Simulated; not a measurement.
AlP (F-43m) under hydrostatic pressure: hole conductivity mass by r2SCAN with spin-orbit coupling, rigid bands (plane waves, PAW). The unloaded cell, whose axes the loads refer to:

AlP is modelled in the cubic space group F-43m (No. 216), the zinc blende structure, Pearson symbol cF8. Cell: a = b = c = 5.479 Å, α = β = γ = 90.00°. Al on 4a is surrounded by 4 P at 2.372 Å (tetrahedral). P on 4c sees 4 Al at 2.372 Å (tetrahedral). (Neighbours: up to the widest gap in distance over summed covalent radii, below 1.35, at either atom; cation-cation and far metal-metal contacts left out.)
(The calculation used a cell of 2 atoms; values per cell refer to that cell.)

```json
[
 {"hydrostatic pressure (GPa)": "-2", "volume per atom (Å³)": "21.04", "hole conductivity mass (mₑ)": "?"},
 {"hydrostatic pressure (GPa)": "0", "volume per atom (Å³)": "20.56", "hole conductivity mass (mₑ)": "0.691"},
 {"hydrostatic pressure (GPa)": "2", "volume per atom (Å³)": "20.13", "hole conductivity mass (mₑ)": "0.684"},
 {"hydrostatic pressure (GPa)": "10", "volume per atom (Å³)": "18.75", "hole conductivity mass (mₑ)": "0.664"}
]
```

### Question
Fit a straight line to ln(hole conductivity mass) against the load over the rows given, and predict the row at -2 GPa.

### Answer
The means are x̄ = 4.000 GPa and ȳ = -0.3863; Σ(x − x̄)(y − ȳ) = -0.2188 and Σ(x − x̄)² = 56.00, so the slope is -0.391 % per GPa, and the rows given lie within 0.13 % of the line. At -2 GPa the line gives 0.696 mₑ; the calculation gives 0.697 mₑ, 0.19 % from it.

Masses are for dilute carriers at 300 K, harmonic means over directions unless an axis is named. Stresses and pressures are the targets of the relaxation. The structure type is held at every load. Geometry: cell and atoms relaxed with r2SCAN.
